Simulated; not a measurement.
Cell and atoms of molten Mo16Te32: The frame is taken from the liquid, at a set temperature of 1150 K (mean kinetic temperature of the stretch 1142 K), run with the CHGNet potential and a short-range wall. The volume is set by the preparation, not predicted. It is a model cell: composition and starting density were chosen by hand, and all elements were melted together. Levels lie close to the Fermi energy in this frame, and no moments were tried. The stretch lasted under a few ps.

```
MoTe2
1.0
   11.03551     0.00000     0.00000
    0.00000    11.03551     0.00000
    0.00000     0.00000    11.03551
Mo Te
16 32
Direct
  0.06666   0.46232   0.94479
  0.22986   0.70034   0.92019
  0.50990   0.97317   0.37685
  0.21632   0.33994   0.20023
  0.62369   0.22734   0.41460
  0.47438   0.16272   0.20601
  0.46570   0.60594   0.89685
  0.87180   0.16641   0.38155
  0.81506   0.89608   0.06151
  0.36931   0.22453   0.42741
  0.74133   0.97117   0.29768
  0.48449   0.06384   0.58435
  0.32036   0.46680   0.03143
  0.55993   0.83304   0.57785
  0.76112   0.03077   0.56763
  0.09300   0.23703   0.40403
  0.23558   0.09805   0.28269
  0.89825   0.06517   0.92467
  0.27354   0.49310   0.78538
  0.67474   0.70276   0.98277
  0.73087   0.86064   0.73639
  0.74569   0.19193   0.15806
  0.76840   0.27053   0.59957
  0.79341   0.42635   0.99406
  0.25373   0.91258   0.03445
  0.82003   0.80318   0.49778
  0.05268   0.29821   0.74108
  0.50160   0.30321   0.62185
  0.23675   0.15876   0.60299
  0.61238   0.09491   0.78589
  0.56459   0.58770   0.66615
  0.01353   0.26741   0.16602
  0.24121   0.44528   0.42867
  0.89177   0.52879   0.79110
  0.85684   0.40403   0.37185
  0.10542   0.55980   0.15280
  0.42240   0.81802   0.77844
  0.13008   0.74170   0.68079
  0.31720   0.21411   0.02391
  0.00537   0.04547   0.55144
  0.31720   0.84095   0.41331
  0.96717   0.92180   0.24737
  0.97953   0.79452   0.91887
  0.58131   0.95161   0.12500
  0.50031   0.40679   0.26984
  0.60202   0.75827   0.33830
  0.52195   0.36621   0.93633
  0.39069   0.69805   0.12154
```

Method: PBE-D3(BJ), scalar-relativistic without spin-orbit coupling, PAW (unnamed code default set, large-core Te) (plane waves to 420 eV). Sampling: one k-point at (1/4, 1/4, 1/4); Fermi-Dirac width 0.1 eV; no spin polarisation. One k-point is coarse where levels lie close to the Fermi energy, as here: forces can move by some tenths of an eV/Å on a denser mesh.

What static pressure (without the ions' kinetic part) does the frame have on this sampling and cutoff?

0.68 GPa

Give the DFT forces beside those of the CHGNet potential, and the mean absolute difference of the components.


```tsv
atom	Fx	Fy	Fz	Fx CHGNet	Fy CHGNet	Fz CHGNet
Mo1	0.65	-0.12	-0.70	0.03	-0.70	-0.29
Mo2	-0.80	-1.23	-0.78	-0.19	-0.34	-0.18
Mo3	0.60	2.10	-0.02	0.10	1.76	-0.05
Mo4	3.15	1.12	1.46	2.97	1.37	1.26
Mo5	-0.54	-1.44	-1.13	-0.45	-0.45	-0.85
Mo6	0.72	0.57	1.32	0.56	0.67	0.91
Mo7	0.70	0.72	-0.11	-0.12	0.06	-0.12
Mo8	-0.50	-1.31	-0.05	0.01	-0.56	-0.46
Mo9	-0.46	-0.44	0.53	-0.23	0.18	0.62
Mo10	1.97	2.41	-1.84	1.42	1.31	-1.43
Mo11	0.09	0.81	1.49	-0.02	0.34	1.14
Mo12	-0.79	-0.56	-0.45	-0.27	-0.90	-0.21
Mo13	-0.80	1.55	0.25	-0.36	0.66	-0.12
Mo14	0.06	-0.64	-1.51	-0.25	-0.12	-1.23
Mo15	-2.36	0.70	-1.04	-1.18	0.07	-0.47
Mo16	0.34	1.56	1.45	-0.29	0.98	0.68
Te17	0.28	-2.48	-0.80	0.74	-1.41	-0.40
Te18	0.38	0.59	0.11	0.39	0.30	-0.37
Te19	-1.04	0.17	0.14	-0.74	0.20	0.43
Te20	0.60	-0.51	0.46	0.34	-0.37	0.30
Te21	0.59	-0.11	1.84	0.58	0.00	0.78
Te22	-1.71	-0.58	0.94	-1.14	-0.44	0.69
Te23	1.78	0.22	0.73	0.67	0.39	0.13
Te24	0.86	0.15	0.49	0.71	0.31	-0.13
Te25	-0.40	0.32	0.11	-0.09	-0.50	-0.22
Te26	-0.16	0.07	-1.03	-0.16	-0.43	-0.54
Te27	-0.64	0.30	0.66	-0.12	0.52	0.71
Te28	-0.44	1.01	-0.17	-0.26	0.82	-0.54
Te29	0.23	-0.92	1.78	0.08	-0.72	1.51
Te30	0.65	-0.37	0.20	0.22	-0.25	0.54
Te31	-0.11	0.07	-0.08	0.01	0.40	-0.22
Te32	-2.44	-0.92	-1.09	-2.44	-0.97	-0.73
Te33	-0.54	-0.63	0.07	-0.30	-0.50	-0.12
Te34	0.52	1.00	-0.86	0.22	0.08	-0.38
Te35	0.08	1.11	-0.24	-0.07	0.46	0.44
Te36	0.40	0.73	0.53	0.15	0.91	0.11
Te37	-0.67	0.64	0.47	-0.62	0.45	-0.15
Te38	0.25	-0.02	0.16	0.11	0.00	0.67
Te39	-0.21	-0.69	-1.63	0.38	-0.40	-1.24
Te40	-0.08	-1.10	-0.09	-0.38	-0.19	-0.18
Te41	-0.58	-0.36	0.52	0.08	-0.30	1.03
Te42	0.47	-0.31	-0.45	0.20	-0.06	-0.25
Te43	0.71	-0.90	-0.21	0.89	-0.29	-0.14
Te44	-1.79	0.31	-1.36	-1.14	0.35	-1.32
Te45	-0.34	-0.82	0.16	-0.27	-1.04	0.26
Te46	0.57	-1.39	0.50	0.53	-1.37	0.61
Te47	0.86	0.37	-0.15	0.39	0.36	0.27
Te48	-0.11	-0.79	-0.59	-0.70	-0.60	-0.73
```
(forces in eV/Å)
Mean absolute difference 0.365 eV/Å against an r.m.s. DFT component of 0.94 eV/Å.
